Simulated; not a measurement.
Consider this model of amorphous Si28C16N27 on bcc Mo (110). Atoms 1 to 48 are the crystal's; the lateral cell is the crystal's, and c was relaxed. No test for moments was run.

```xyz
119
Lattice="9.4825 0.0000 0.0000 0.0000 8.9401 0.0000 0.0000 0.0000 20.2059" Properties=species:S:1:pos:R:3 pbc="T T T"
Mo     1.6683     8.8162     0.0791
Mo     0.1252     2.3981     0.5404
Mo     1.7199     4.5556     0.2939
Mo     9.4532     6.5984     0.1510
Mo     4.8987     0.0442     0.4021
Mo     3.2673     2.2985     0.3831
Mo     4.8779     4.3839     0.4407
Mo     3.4673     6.6734     0.2366
Mo     8.0885     0.0650     0.3050
Mo     6.4108     2.2416     0.4886
Mo     7.9682     4.3917     0.2857
Mo     6.4257     6.7425     0.2228
Mo     0.1498     0.0238     2.5322
Mo     1.7107     2.2740     2.5801
Mo     0.1690     4.5686     2.5615
Mo     1.7307     6.7653     2.5193
Mo     3.2853     0.0147     2.5436
Mo     4.8847     2.2327     2.5987
Mo     3.2951     4.5349     2.5336
Mo     4.9139     6.7282     2.5692
Mo     6.4853     8.9340     2.5756
Mo     8.0148     2.2705     2.6259
Mo     6.4898     4.5403     2.5819
Mo     8.0596     6.7481     2.5292
Mo     1.7463     0.1107     4.7091
Mo     0.1431     2.3136     4.8454
Mo     1.7340     4.4982     4.8195
Mo     0.1845     6.7766     4.7466
Mo     4.9573     0.0407     4.7596
Mo     3.3358     2.3040     4.8046
Mo     4.8712     4.4759     4.7933
Mo     3.3157     6.7313     4.7694
Mo     8.0260     0.0535     4.8087
Mo     6.4980     2.2711     4.8674
Mo     8.0546     4.5290     4.8284
Mo     6.4411     6.7473     4.8002
Mo     9.4182     0.0647     7.0291
Mo     1.6361     2.2587     7.1590
Mo     0.2950     4.6703     7.1550
Mo     1.8040     6.9676     6.8577
Mo     3.5014     0.0013     6.8568
Mo     4.8992     2.2259     7.0366
Mo     3.2289     4.4906     7.1174
Mo     4.9026     6.6971     6.9782
Mo     6.4127     8.9038     7.5092
Mo     8.0279     2.3630     7.1040
Mo     6.4143     4.5096     7.0664
Mo     8.1471     6.7405     6.9163
Si     1.8911     7.8580    15.4656
Si     9.3748     5.2112    16.0392
Si     7.5043     2.4826    17.5763
Si     2.5821     1.0938     9.2512
Si     4.8832     7.1327    15.9651
Si     2.8305     4.1471    16.9149
Si     6.6391     6.5660     8.8409
Si     2.1938     6.3443    17.4448
Si     2.7619     2.8266    14.2536
Si     8.4365     5.6698    18.1936
Si     6.0013     1.1697    15.9205
Si     5.0091     4.7212    14.8375
Si     5.8285     0.0286    18.2429
Si     1.5669     2.1555    18.6819
Si     2.3999     6.0916     9.9651
Si     7.6464     3.2652    14.4404
Si     4.3545     4.0475     9.3266
Si     4.4477     2.7883    18.4319
Si     5.2169     3.2241    11.9292
Si     3.3849     0.4456    18.5921
Si     4.5608     8.7023     9.4089
Si     9.0913     6.2550     9.1994
Si     5.5982     4.7989    17.9635
Si     7.2275     4.0797     9.4656
Si     9.0541     1.2699     9.8924
Si     3.8913     7.8140    11.8616
Si     4.8947     1.7518    13.9617
Si     0.8714     8.3916    11.2335
C      8.0791     0.5950     8.5192
C      1.4210     2.6879    16.8433
C      5.8742     3.4395    13.7248
C      0.1748     0.9203    19.1468
C      8.4459     0.9626    18.3815
C      1.7752     6.6767    19.2157
C      3.3488     2.6926     8.4805
C      7.9728     7.4073    18.8956
C      3.3279     3.8861    11.8317
C      5.0627     1.3402    12.1222
C      2.1253     8.0597    12.5915
C      4.8263     6.4921    14.1783
C      1.6927     1.8060    15.6768
C      7.6605     8.7104    18.3398
C      0.1077     3.1288     8.4928
C      8.5554     1.1778    12.5061
N      3.2619     7.4098    16.5192
N      3.6674     7.2875    10.2228
N      8.3900     2.0738    13.2656
N      1.2383     0.9249    10.3686
N      2.4346     3.6464    12.7442
N      4.7395     0.3400    11.3246
N      8.4493     4.6732    14.7707
N      7.3107     4.1552    18.2271
N      1.9628     5.5582     8.3636
N      7.6611     5.6918    10.1080
N      0.9450     6.6038    16.1564
N      8.7137     0.3069    11.5744
N      1.5958     0.5500    15.8025
N      1.0451     4.0267    16.6381
N      5.7785     8.4928    16.4674
N      8.7448     2.9944     9.6341
N      1.7648     0.2166     7.9187
N      4.6806     6.9200    13.0020
N      5.7667     3.6582    10.3534
N      3.1799     4.6255    10.6713
N      0.8241     6.8685    10.3718
N      3.4984     4.0018    15.3010
N      5.0112     5.8932    19.1693
N      7.4567     2.1923    15.8317
N      5.5021     5.5097    16.3846
N      1.7876     7.8783    13.7939
N      5.8262     1.8077    17.6475
```

Method: PBE, scalar-relativistic without spin-orbit coupling (plane waves to 420 eV, PAW).

The film was packed at random, melted and quenched on the CHGNet potential while the crystal's atoms were held, annealed with the faces free, and all was then relaxed with DFT. N atoms were pushed apart under 1.9 Å during the dynamics, to hinder bonds among them. The hot cell started wider than the set density and was brought back towards it in steps. It is the lowest in DFT energy of 8 quenches. It is a model cell: composition and starting density were chosen by hand. No dispersion term was used.

Cut-offs for bonds: Mo-Mo 3.04 Å, Mo-Si 2.74 Å, Mo-C 2.35 Å, Mo-N 2.48 Å, Si-Si 2.60 Å, Si-C 2.19 Å, Si-N 2.16 Å, C-C 1.78 Å, C-N 1.62 Å, N-N 1.70 Å. Two cations that share two anions don't count as bonded, nor two that share one unless they lie closer than Mo-Mo 2.95 Å, Mo-Si 2.66 Å, Mo-C 2.29 Å, Si-Si 2.38 Å, Si-C 2.00 Å, C-C 1.63 Å.

Task: Which bonds join crystal and film, and how many per nm² of interface (two interfaces a cell)?

Result: Mo-C: 19 (11.2 per nm²), Mo-Si: 18 (10.6 per nm²), Mo-N: 11 (6.5 per nm²).

Task: Give the coordination and bond lengths of the film's atoms.

Result: 
The mean coordination of Si is 4.25 (1 with 3, 20 with 4, 6 with 5, 1 with 6) and the mean coordination of C is 3.62 (1 with 2, 7 with 3, 5 with 4, 3 with 5). The mean coordination of N comes out as 3.00 (6 with 2, 16 with 3, 4 with 4, 1 with 5) and the mean Si-N bond comes out as 1.784 Å (spread 0.068 Å, 60 counted). The mean Si-C bond comes out as 1.916 Å (spread 0.051 Å, 21 counted). The mean Si-Si bond is 2.433 Å (spread 0.082 Å, 10 counted) and the mean C-N bond comes out as 1.309 Å (spread 0.071 Å, 10 counted). The bond angle at Si is mean 104.4°, spread 23.6°, the bond angle at C comes out as mean 108.4°, spread 25.4° and the bond angle at N comes out as mean 113.7°, spread 22.7°.
